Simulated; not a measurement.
## How far PBE and r2SCAN part for MoSi2, biaxial strain −4.86 %, plane normal [001], relaxed out of plane

Take MoSi2 (space group P6_222, No. 180; a = 4.613 Å, c = 6.609 Å; a cell from a computed database, its experimental status unchecked) as the base. Axes: x lies along a and z along c of the hexagonal cell.

(Cell as relaxed with PBE.)

Levels (PAW, earlier PAW set): PBE (420 eV, scalar-relativistic without spin-orbit coupling); r2SCAN (500 eV, without spin-orbit coupling).

Each level relaxes its own structure.

```csv
base,PBE,r2SCAN
volume per atom,13.54 Å³,13.30 Å³
lattice parameter a,4.613 Å,4.585 Å
band gap,0.06 eV,0.16 eV
```

Now apply this change: compressive biaxial strain of 4.86 % in the plane normal to [001], as in epitaxy on a mismatched substrate; the out-of-plane cell vector and the atoms relax.

```json
[
 {"quantity": "smallest direct gap", "PBE": "0.62 eV", "r2SCAN": "0.77 eV"},
 {"quantity": "shortest interatomic distance", "PBE": "2.501 Å", "r2SCAN": "2.485 Å"},
 {"quantity": "band gap", "PBE": "0.30 eV", "r2SCAN": "0.41 eV"}
]
```

PBE's smallest direct gap lies 0.15 eV below r2SCAN's; PBE's shortest interatomic distance lies 0.016 Å above r2SCAN's (0.7 %); PBE's band gap lies 0.11 eV below r2SCAN's. Neither level is exact; r2SCAN is the comparison here, not a measurement.

Stability against distortions was not tested. The zero or small gap of MoSi2 can change with the level of theory.
